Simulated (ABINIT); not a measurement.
**A self-consistent single point of K2NaAsF6 (Fm-3m, 10 atoms in the cell) with ABINIT**

Level of theory: PBEsol, norm-conserving pseudopotentials (PseudoDojo nc-sr-04 PBEsol standard) (plane waves; ABINIT 10.0.3).

Input:

```
# K2NaAsF6, PseudoDojo nc-sr-04 PBEsol standard
pp_dirpath "./"
pseudos "K.upf, Na.upf, As.upf, F.upf"
acell 3*1.0
rprim
        -0.0000000000    8.1940886921    8.1940886921
         8.1940886921   -0.0000000000    8.1940886921
         8.1940886921    8.1940886921   -0.0000000000
natom 10
ntypat 4
znucl 19 11 33 9
typat 1 1 2 3 4 4 4 4 4 4
xcart
         4.0970443461    4.0970443461    4.0970443461
        12.2911330382   12.2911330382   12.2911330382
         8.1940886921    8.1940886921    8.1940886921
         0.0000000000    0.0000000000    0.0000000000
         8.1940886921    8.1940886921    3.9067776066
         8.1940886921    8.1940886921   12.4813997776
         3.9067776066    8.1940886921    8.1940886921
        12.4813997776    8.1940886921    8.1940886921
         8.1940886921    3.9067776066    8.1940886921
         8.1940886921   12.4813997776    8.1940886921
ecut 44
ixc -116133
occopt 1
nband 44
kptopt 1
ngkpt 3 3 3
nshiftk 1
shiftk 0.5 0.5 0.5
chksymbreak 0
nstep 50
tolvrs 1.0e-10
diemac 6
prtwf 0
prtden 0
prtvol 1
```

Log, with long lists cut:

```
 Symmetries : space group Fm -3 m (#225); Bravais cF (face-center cubic)

 -outvars: echo values of preprocessed input variables --------
            acell      1.0000000000E+00  1.0000000000E+00  1.0000000000E+00 Bohr
      chksymbreak           0
           diemac      6.00000000E+00
             ecut      4.40000000E+01 Hartree
              ixc     -116133
         kptrlatt        3    0    0      0    3    0      0    0    3
          kptrlen      3.47645741E+01
            natom          10
            nband          44
            ngfft          72      72      72
             nkpt           6
            nstep          50
             nsym          48
           ntypat           4
            rprim     -0.0000000000E+00  8.1940886921E+00  8.1940886921E+00
                       8.1940886921E+00 -0.0000000000E+00  8.1940886921E+00
                       8.1940886921E+00  8.1940886921E+00 -0.0000000000E+00
           shiftk      5.00000000E-01  5.00000000E-01  5.00000000E-01
          spgroup         225
           tolvrs      1.00000000E-10
            typat      1  1  2  3  4  4  4  4  4  4
             xred      2.5000000000E-01  2.5000000000E-01  2.5000000000E-01
                       7.5000000000E-01  7.5000000000E-01  7.5000000000E-01
                       5.0000000000E-01  5.0000000000E-01  5.0000000000E-01
                       0.0000000000E+00  0.0000000000E+00  0.0000000000E+00
                       2.3839000000E-01  2.3839000000E-01  7.6161000000E-01
                       7.6161000000E-01  7.6161000000E-01  2.3839000000E-01
                       7.6161000000E-01  2.3839000000E-01  2.3839000000E-01
                       2.3839000000E-01  7.6161000000E-01  7.6161000000E-01
                       2.3839000000E-01  7.6161000000E-01  2.3839000000E-01
                       7.6161000000E-01  2.3839000000E-01  7.6161000000E-01
            znucl       19.00000   11.00000   33.00000    9.00000

== DATASET  1 ==================================================================

 Real(R)+Recip(G) space primitive vectors, cartesian coordinates (Bohr,Bohr^-1):
 R(1)=  0.0000000  8.1940887  8.1940887  G(1)= -0.0610196  0.0610196  0.0610196
 R(2)=  8.1940887  0.0000000  8.1940887  G(2)=  0.0610196 -0.0610196  0.0610196
 R(3)=  8.1940887  8.1940887  0.0000000  G(3)=  0.0610196  0.0610196 -0.0610196
 Unit cell volume ucvol=  1.1003529E+03 bohr^3
 Angles (23,13,12)=  6.00000000E+01  6.00000000E+01  6.00000000E+01 degrees

 getcut: wavevector=  0.0000  0.0000  0.0000  ngfft=  72  72  72
         ecut(hartree)=     44.000   => boxcut(ratio)=   2.08078

12 -116133 2 -1 2250                          pspcod,pspxc,lmax,lloc,mmax
     nproj     2     2     2

12 -116133 1 -1 2016                          pspcod,pspxc,lmax,lloc,mmax
     nproj     2     2     0

12 -116133 2 -1 1342                          pspcod,pspxc,lmax,lloc,mmax
     nproj     2     2     2

12 -116133 2 -1 832                           pspcod,pspxc,lmax,lloc,mmax
     nproj     2     2     1

   7.06940354E+03                                ecore*ucvol(ha*bohr**3)

_setup2: Arith. and geom. avg. npw (full set) are   15336.222   15336.220

--- !BeginCycle
solver: {iscf: 7, nstep: 50, nline: 4, wfoptalg: 0, }
tolerances: {tolvrs: 1.00E-10, }
...

     iter   Etot(hartree)      deltaE(h)  residm     vres2
 ETOT  1  -352.86886928951    -3.529E+02 7.603E-01 4.071E+03
 ETOT  2  -359.07130041319    -6.202E+00 4.405E-02 3.541E+03
 ETOT  3  -359.28567815601    -2.144E-01 2.112E-03 8.443E+02
 ETOT  4  -359.29033861158    -4.660E-03 1.308E-03 3.764E+02
 ETOT  5  -359.32465006886    -3.431E-02 8.896E-04 8.469E+00
 ETOT  6  -359.32496165861    -3.116E-04 2.712E-04 1.879E+00
   [... 4 lines left out ...]
 ETOT 11  -359.32510830906    -2.295E-09 1.339E-04 1.523E-06
 ETOT 12  -359.32510830920    -1.422E-10 1.142E-04 1.094E-07
 ETOT 13  -359.32510830925    -5.082E-11 1.026E-04 1.290E-08
 ETOT 14  -359.32510830929    -3.854E-11 8.455E-05 3.276E-10
 ETOT 15  -359.32510830922     6.764E-11 7.640E-05 8.457E-11

 At SCF step   15       vres2   =  8.46E-11 < tolvrs=  1.00E-10 =>converged.

 Cartesian components of stress tensor (hartree/bohr^3)
  sigma(1 1)=  7.78361914E-05  sigma(3 2)=  0.00000000E+00
  sigma(2 2)=  7.78361914E-05  sigma(3 1)=  0.00000000E+00
  sigma(3 3)=  7.78361914E-05  sigma(2 1)=  0.00000000E+00

 ----iterations are completed or convergence reached----

 reduced coordinates (array xred) for   10 atoms
       0.250000000000      0.250000000000      0.250000000000
       0.750000000000      0.750000000000      0.750000000000
       0.500000000000      0.500000000000      0.500000000000
       0.000000000000      0.000000000000      0.000000000000
       0.238389999999      0.238389999999      0.761610000001
       0.761610000001      0.761610000001      0.238389999999
       0.761610000001      0.238389999999      0.238389999999
       0.238389999999      0.761610000001      0.761610000001
       0.238389999999      0.761610000001      0.238389999999
       0.761610000001      0.238389999999      0.761610000001
 cartesian forces (eV/Angstrom) at end:
    1     -0.00000000000000     0.00000000000000     0.00000000000000
    2     -0.00000000000000     0.00000000000000     0.00000000000000
    3     -0.00000000000000     0.00000000000000     0.00000000000000
    4     -0.00000000000000     0.00000000000000     0.00000000000000
    5     -0.00000000000000     0.00000000000000    -0.19804748029973
    6     -0.00000000000000     0.00000000000000     0.19804748029973
    7     -0.19804748029973     0.00000000000000     0.00000000000000
    8      0.19804748029973     0.00000000000000     0.00000000000000
    9     -0.00000000000000    -0.19804748029973     0.00000000000000
   10      0.00000000000000     0.19804748029973    -0.00000000000000
 frms,max,avg= 8.8569526E-02 1.9804748E-01   0.000E+00  0.000E+00  0.000E+00 e/A
 length scales=  1.000000000000  1.000000000000  1.000000000000 bohr
              =  0.529177208590  0.529177208590  0.529177208590 angstroms
 Fermi (or HOMO) energy (hartree) =   0.04278   Average Vxc (hartree)=  -0.33064
 Eigenvalues (hartree) for nkpt=   6  k points:
 kpt#   1, nband= 44, wtk=  0.07407, kpt=  0.1667  0.1667  0.1667 (reduced coord)
  -1.74411   -1.26879   -1.26879   -1.26879   -1.26864   -1.26864   -0.99212   -0.99160
  -0.76410   -0.75076   -0.75073   -0.75073   -0.73954   -0.73954   -0.71453   -0.71364
  -0.71364   -0.38923   -0.38923   -0.38894   -0.38689   -0.38689   -0.38660   -0.31945
  -0.14644   -0.14262   -0.14262   -0.08737   -0.08576   -0.08576   -0.07644   -0.07644
  -0.05790   -0.05690   -0.05690   -0.05392   -0.05223   -0.05223   -0.04037   -0.04037
  -0.03946    0.02372    0.21579    0.22732
 prteigrs : prtvol=0 or 1, do not print more k-points.

--- !EnergyTerms
comment             : Components of total free energy in Hartree
kinetic             :  2.21220659835965E+02
hartree             :  1.20096652647897E+02
xc                  : -7.54868620560527E+01
Ewald energy        : -2.02321420821188E+02
psp_core            :  6.42466956984216E+00
local_psp           : -3.54883986968353E+02
non_local_psp       : -7.43748205173335E+01
total_energy        : -3.59325108309223E+02
total_energy_eV     : -9.77773345273834E+03
band_energy         : -4.12873947174195E+01
...

-Cartesian components of stress tensor (GPa)         [Pressure= -2.2900E+00 GPa]
- sigma(1 1)=  2.29001943E+00  sigma(3 2)=  0.00000000E+00
- sigma(2 2)=  2.29001943E+00  sigma(3 1)=  0.00000000E+00
- sigma(3 3)=  2.29001943E+00  sigma(2 1)=  0.00000000E+00

 Calculation completed.
```

The run converged in 15 iterations.

The starting cell comes from a database of computed structures (which also holds hypothetical and non-ambient phases and stackings), without a prior relaxation at this level.

Cost on one core of a shared machine: roughly 7 min.
